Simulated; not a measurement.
# A computed series for HfO2: pressure series

Start from HfO$_{2}$ (space group P4_2/nmc, No. 137; a = 3.605 Å, c = 5.265 Å).

Cell and atoms are relaxed at each pressure.

Level of theory: PBE/PAW, scalar-relativistic without spin-orbit coupling, earlier PAW set.

Computed cases, in order: pressure −2 GPa; pressure −1 GPa; 0 GPa (base); pressure 3 GPa; pressure 7 GPa; pressure 15 GPa; pressure 30 GPa; pressure 50 GPa; pressure 75 GPa; pressure 100 GPa.

Between which two neighbouring cases does the space group change?

Between pressure 50 GPa (P4_2/nmc (No. 137)) and pressure 75 GPa (Fm-3m (No. 225)). The whole series: pressure −2 GPa: P4_2/nmc (No. 137); pressure −1 GPa: P4_2/nmc (No. 137); 0 GPa (base): P4_2/nmc (No. 137); pressure 3 GPa: P4_2/nmc (No. 137); pressure 7 GPa: P4_2/nmc (No. 137); pressure 15 GPa: P4_2/nmc (No. 137); pressure 30 GPa: P4_2/nmc (No. 137); pressure 50 GPa: P4_2/nmc (No. 137); pressure 75 GPa: Fm-3m (No. 225); pressure 100 GPa: Fm-3m (No. 225).

Load acts through the strain it causes; cell and atoms are relaxed under it. Stability against distortions was not tested. Competing high-pressure phases were not computed. The change is gradual, not a jump: the oxygen height z in the tetragonal cell rises from 0.193 at 0 GPa to 0.221 at 30 GPa and 0.238 at 50 GPa, and reaches the cubic fluorite value of 0.25 by 75 GPa. This is not the structure that HfO2 has at room temperature and ambient pressure.
